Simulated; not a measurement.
Base system: HgS in the zinc blende structure (space group F-43m, No. 216; a = 5.876 Å). Axes: x, y, z lie along the cube axes.

Structures relaxed with PBEsol (PAW, spin-orbit coupling left out).

Base:

Simulated powder pattern, Cu Kα1, λ = 1.54056 Å (kinematic, ideal powder, no thermal factors, no anomalous dispersion; the 10 strongest lines at most, above 2 %, up to 2θ = 90°):

```tsv
2θ (°)	I/Imax (%)	hkl
26.25	100	(111)
30.40	35	(200)
43.53	52	(220)
51.54	49	(311)
54.02	10.0	(222)
63.25	8.6	(400)
69.70	20	(331)
71.78	13	(420)
79.91	18	(422)
85.87	16	(511)
```

After one change:

Simulated powder pattern, Cu Kα1, λ = 1.54056 Å (kinematic, ideal powder, no thermal factors, no anomalous dispersion; the 10 strongest lines at most, above 2 %, up to 2θ = 90°):

| 2θ (°) | I/Imax (%) |
|---|---|
| 25.99 | 100 |
| 26.56 | 33 |
| 30.27 | 46 |
| 42.96 | 35 |
| 43.70 | 34 |
| 50.90 | 16 |
| 51.23 | 33 |
| 51.87 | 15 |
| 68.75 | 14 |
| 79.25 | 12 |

Problem. Name the change that was made.
A. biaxial strain +2.50 %, plane normal [111], relaxed out of plane
B. biaxial strain +2.08 %, plane normal [111], relaxed out of plane
C. biaxial strain −2.08 %, plane normal [111], relaxed out of plane
D. biaxial strain +1.25 %, plane normal [111], relaxed out of plane

Solution. D, biaxial strain +1.25 %, plane normal [111], relaxed out of plane. Its volume per atom is 25.70 Å³ against 25.36 Å³, and its space group is R3m (No. 160).

Whether these cells are dynamically stable was not tested. All final runs are without spin polarisation.
